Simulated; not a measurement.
System: WS₂, a slab of three layers with vacuum between its repeats along c, not the bulk crystal (within 0.1 Å of P-6m2, No. 187, 9 atoms in the cell; start mp-1025571; a measured phase of this formula has another space group). Method: r²SCAN (PAW).

Settings: plane-wave cutoff 560 eV, 12×12×2 k mesh (along the axes of the cell as run), Fermi–Dirac smearing 0.01 eV, no spin polarisation, scalar-relativistic PAW data made under PBE.

Cell (relaxed at this level):

```
WS2
1.0
    3.18141     0.00000     0.00000
   -1.59071     2.75519     0.00000
    0.00000     0.00000    28.68928
W S
3 6
Direct
  0.00000   0.00000   0.65966
  0.66667   0.33333   0.88759
  0.66667   0.33333   0.43187
  0.00000   0.00000   0.94193
  0.00000   0.00000   0.48624
  0.66667   0.33333   0.71402
  0.00000   0.00000   0.83323
  0.00000   0.00000   0.37754
  0.66667   0.33333   0.60530
```

What does this level give for the band gap and direct gap at Γ?


- band gap = 1.48 eV (on the SCF k mesh)
- direct gap at Γ = 2.65 eV

Note: the level has no dispersion term, so the spacing of the three layers in the slab can rest on weak binding.

Spin–orbit coupling is not included.

Computed values are for the static lattice.

Cost on a shared machine: around 10 core-minutes (rough).

A start named mp-… is a Materials Project structure, which need not be a measured phase.
